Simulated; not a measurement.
## WSe2: element substitutions

Base system: WSe2 in the 2H-MoS2 type structure (space group P6_3/mmc, No. 194; a = 3.231 Å, c = 12.412 Å; layered, stacked along the Cartesian z axis).

Each row replaces one element on all its sites; cell and atoms are relaxed.

All numbers come from PBEsol-D3(BJ), PAW, 420 eV (no spin-orbit coupling).

```json
[
 {"case": "base", "lattice parameter a": "3.231 Å", "c/a ratio": "3.842"},
 {"case": "W → Ta", "lattice parameter a": "?", "c/a ratio": "?"},
 {"case": "W → C", "lattice parameter a": "?", "c/a ratio": "3.841"},
 {"case": "W → Re", "lattice parameter a": "3.117 Å", "c/a ratio": "4.037"}
]
```

Q: Complete the table.

A: 
- W → Ta, lattice parameter a: 3.371 Å
- W → Ta, c/a ratio: 3.643
- W → C, lattice parameter a: 2.980 Å

TaSe2 keeps the MoS2-type stacking here; the common 2H-TaSe2 stacks its layers differently, with Ta directly above Ta. Stability against distortions was not tested. As relaxed here, CSe2 and ReSe2 are hypothetical phases, not in the database extracts checked. All final runs are without spin polarisation. ReSe2 has a high density of states at the Fermi level and may be magnetic at this level.
